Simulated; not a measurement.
Step 3 of the relaxation of O interstitial in TiAl (P4/mmm), charge 0: positions (Å) and forces (eV/Å). Level of theory: PBE, PAW (plane waves to 420 eV). 4×4×5 shifted k-points, no spin polarisation. The relaxation began from host sites. No random moves were made, so the site's symmetry is held. Other starts of this defect can end lower.

```
37
Lattice="8.4676 0.0000 0.0000 0.0000 8.4676 0.0000 0.0000 0.0000 8.1530" Properties=species:S:1:pos:R:3:forces:R:3 pbc="T T T"
Ti     1.4251     1.4113     2.0469   -0.0280    0.0000   -0.3420
Al    -0.0591    -0.0587     0.0000   -0.0326    0.0048    0.0000
Ti     1.4251     1.4113     6.1061   -0.0280    0.0000    0.3420
Al    -0.0048    -0.0035     4.0765   -0.0088    0.0031    0.0000
Ti     1.4038     4.2502     2.0937    0.0138    0.0034    0.0106
Al    -0.0591     2.8813     0.0000   -0.0326   -0.0048    0.0000
Ti     1.4038     4.2502     6.0592    0.0138    0.0034   -0.0106
Al    -0.0048     2.8260     4.0765   -0.0088   -0.0031    0.0000
Ti     1.4038     7.0400     2.0937    0.0138   -0.0034    0.0106
Al     0.0153     5.6451     0.0000    0.0005    0.0000    0.0000
Ti     1.4038     7.0400     6.0592    0.0138   -0.0034   -0.0106
Al    -0.0216     5.6451     4.0765    0.0124    0.0000    0.0000
Ti     4.2597     1.4113     2.1112    0.0483    0.0000    0.0200
Al     2.8938    -0.0725     0.0000   -0.0347   -0.0110    0.0000
Ti     4.2597     1.4113     6.0418    0.0483    0.0000   -0.0200
Al     2.8287    -0.0077     4.0765   -0.0013   -0.0104    0.0000
Ti     4.2332     4.2390     2.0327    0.0013   -0.0110    0.0122
Al     2.8938     2.8951     0.0000   -0.0347    0.0110    0.0000
Ti     4.2332     4.2390     6.1202    0.0013   -0.0110   -0.0122
Al     2.8287     2.8302     4.0765   -0.0013    0.0104    0.0000
Ti     4.2332     7.0512     2.0327    0.0013    0.0110    0.0122
Al     2.7952     5.6451     0.0000   -0.0242    0.0000    0.0000
Ti     4.2332     7.0512     6.1202    0.0013    0.0110   -0.0122
Al     2.8326     5.6451     4.0765   -0.0115    0.0000    0.0000
Ti     7.0497     1.4113     2.0768    0.0341    0.0000    0.0010
Al     5.6421     0.0222     0.0000   -0.0149    0.0108    0.0000
Ti     7.0497     1.4113     6.0762    0.0341    0.0000   -0.0010
Al     5.6529    -0.0159     4.0765   -0.0084    0.0132    0.0000
Ti     7.0445     4.2393     2.0361    0.0172   -0.0037    0.0025
Al     5.6421     2.8004     0.0000   -0.0149   -0.0108    0.0000
Ti     7.0445     4.2393     6.1168    0.0172   -0.0037   -0.0025
Al     5.6529     2.8384     4.0765   -0.0084   -0.0132    0.0000
Ti     7.0445     7.0508     2.0361    0.0172    0.0037    0.0025
Al     5.6373     5.6451     0.0000    0.0070    0.0000    0.0000
Ti     7.0445     7.0508     6.1168    0.0172    0.0037   -0.0025
Al     5.6387     5.6451     4.0765    0.0002    0.0000    0.0000
O      1.4972     1.4113     0.0000   -0.0210    0.0000    0.0000
```

The cell's energy here lies 0.021 eV above the relaxed end, reached after 9 steps.
